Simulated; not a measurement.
Step 5 of the relaxation of W interstitial in beta tungsten (A15), charge 0: positions (Å) and forces (eV/Å). These are PBE, PAW (plane waves to 420 eV) values and carry that method's errors. 4×4×4 shifted k-points, no spin polarisation. The relaxation began from host sites. No random moves were made, so the site's symmetry is held. Other starts of this defect can end lower.

```
65
Lattice="10.1586 0.0000 0.0000 0.0000 10.1586 0.0000 0.0000 0.0000 10.1586" Properties=species:S:1:pos:R:3:forces:R:3 pbc="T T T"
W     -0.0061    -0.0061    -0.0061    0.0042    0.0042    0.0042
W     -0.0521     2.5306     1.2751    0.1064    0.0213    0.0546
W     -0.0226     2.5167     3.8365    0.0495    0.0639    0.0162
W      1.2751    -0.0521     2.5306    0.0546    0.1064    0.0213
W      2.5306     1.2751    -0.0521    0.0213    0.0546    0.1064
W      2.4237     2.4237     2.4237    0.0698    0.0698    0.0698
W      2.5167     3.8365    -0.0226    0.0639    0.0162    0.0495
W      3.8365    -0.0226     2.5167    0.0162    0.0495    0.0639
W      0.0232    -0.0166     5.0766    0.0970    0.0133    0.0408
W     -0.0911     2.5026     6.3958   -0.1500   -0.0516    0.0474
W     -0.0240     2.5333     8.9100   -0.0306    0.0042   -0.0469
W      1.2632    -0.0071     7.6026    0.0111   -0.0207    0.0191
W      2.5327     1.2728     5.0574   -0.1549   -0.0201   -0.0249
W      2.5243     2.4995     7.6923   -0.1972   -0.1029    0.0865
W      2.1027     3.8018     5.4885    0.3850    0.0176   -0.2717
W      3.8079    -0.0030     7.6091    0.0134    0.0192    0.0524
W     -0.0166     5.0766     0.0232    0.0133    0.0408    0.0970
W     -0.0071     7.6026     1.2632   -0.0207    0.0191    0.0111
W     -0.0030     7.6091     3.8079    0.0192    0.0524    0.0134
W      1.2728     5.0574     2.5327   -0.0201   -0.0249   -0.1549
W      2.5026     6.3958    -0.0911   -0.0516    0.0474   -0.1500
W      2.4995     7.6923     2.5243   -0.1029    0.0865   -0.1972
W      2.5333     8.9100    -0.0240    0.0042   -0.0469   -0.0306
W      3.8018     5.4885     2.1027    0.0176   -0.2717    0.3850
W     -0.0875     5.1193     5.0976   -0.1351    0.0591    0.1318
W      0.0052     7.6248     6.3545    0.0255    0.0116   -0.0102
W     -0.0115     7.6282     8.8892   -0.0509    0.0345   -0.0229
W      1.2173     5.1115     7.7110   -0.0410    0.0255    0.0863
W      2.5437     6.3355     5.1012    0.1040    0.0632    0.0132
W      2.5368     7.6291     7.5985   -0.0504   -0.0241   -0.1587
W      2.5481     8.8846     5.0651    0.0004   -0.0517    0.0260
W      3.7739     5.0867     7.6383    0.0087   -0.0166   -0.1254
W      5.0766     0.0232    -0.0166    0.0408    0.0970    0.0133
W      5.0574     2.5327     1.2728   -0.0249   -0.1549   -0.0201
W      5.4885     2.1027     3.8018   -0.2717    0.3850    0.0176
W      6.3958    -0.0911     2.5026    0.0474   -0.1500   -0.0516
W      7.6026     1.2632    -0.0071    0.0191    0.0111   -0.0207
W      7.6923     2.5243     2.4995    0.0865   -0.1972   -0.1029
W      7.6091     3.8079    -0.0030    0.0524    0.0134    0.0192
W      8.9100    -0.0240     2.5333   -0.0469   -0.0306    0.0042
W      5.0976    -0.0875     5.1193    0.1318   -0.1351    0.0591
W      5.1012     2.5437     6.3355    0.0132    0.1040    0.0632
W      5.0651     2.5481     8.8846    0.0260    0.0004   -0.0517
W      6.3545     0.0052     7.6248   -0.0102    0.0255    0.0116
W      7.7110     1.2173     5.1115    0.0863   -0.0410    0.0255
W      7.5985     2.5368     7.6291   -0.1587   -0.0504   -0.0241
W      7.6383     3.7739     5.0867   -0.1254    0.0087   -0.0166
W      8.8892    -0.0115     7.6282   -0.0229   -0.0509    0.0345
W      5.1193     5.0976    -0.0875    0.0591    0.1318   -0.1351
W      5.1115     7.7110     1.2173    0.0255    0.0863   -0.0410
W      5.0867     7.6383     3.7739   -0.0166   -0.1254    0.0087
W      6.3355     5.1012     2.5437    0.0632    0.0132    0.1040
W      7.6248     6.3545     0.0052    0.0116   -0.0102    0.0255
W      7.6291     7.5985     2.5368   -0.0241   -0.1587   -0.0504
W      7.6282     8.8892    -0.0115    0.0345   -0.0229   -0.0509
W      8.8846     5.0651     2.5481   -0.0517    0.0260    0.0004
W      5.1848     5.1848     5.1848    0.0235    0.0235    0.0235
W      5.0797     7.6515     6.3385   -0.0108    0.0073   -0.0832
W      5.0842     7.6360     8.8618   -0.0208    0.0620    0.0592
W      6.3385     5.0797     7.6515   -0.0832   -0.0108    0.0073
W      7.6515     6.3385     5.0797    0.0073   -0.0832   -0.0108
W      7.6222     7.6222     7.6222   -0.0479   -0.0479   -0.0479
W      7.6360     8.8618     5.0842    0.0620    0.0592   -0.0208
W      8.8618     5.0842     7.6360    0.0592   -0.0208    0.0620
W      3.8059     3.8059     3.8059   -0.0140   -0.0140   -0.0140
```

The cell's energy here lies 0.043 eV above the relaxed end, reached after 10 steps.
